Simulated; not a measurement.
```yaml
crystal:
  lattice:
    - [2.94007, 0.00000, 0.00000]
    - [-1.47004, 2.54618, 0.00000]
    - [0.00000, 0.00000, 24.04871]
  atoms:
    - { symbol: Au, position: [0.00000, 0.00000, 0.00028] }
    - { symbol: Au, position: [0.33333, 0.66667, 0.10058] }
    - { symbol: Au, position: [0.66667, 0.33333, 0.20038] }
    - { symbol: Au, position: [0.00000, 0.00000, 0.30020] }
    - { symbol: Au, position: [0.33333, 0.66667, 0.40000] }
    - { symbol: Au, position: [0.66667, 0.33333, 0.49980] }
    - { symbol: Au, position: [0.00000, 0.00000, 0.59962] }
    - { symbol: Au, position: [0.33333, 0.66667, 0.69942] }
    - { symbol: Au, position: [0.66667, 0.33333, 0.79972] }
    - { symbol: Au, position: [0.33333, 0.66667, 0.90000] }
```

Method: PBE (plane waves to 420 eV, PAW). Spin–orbit coupling is left out. Its k-point mesh 27×27×5, Fermi–Dirac width 0.1 eV.

This stack holds a planar fault. Which, and at what energy?

1 × extrinsic fault in 3C of Au, layers hccccccchc; about 30 mJ/m² each.
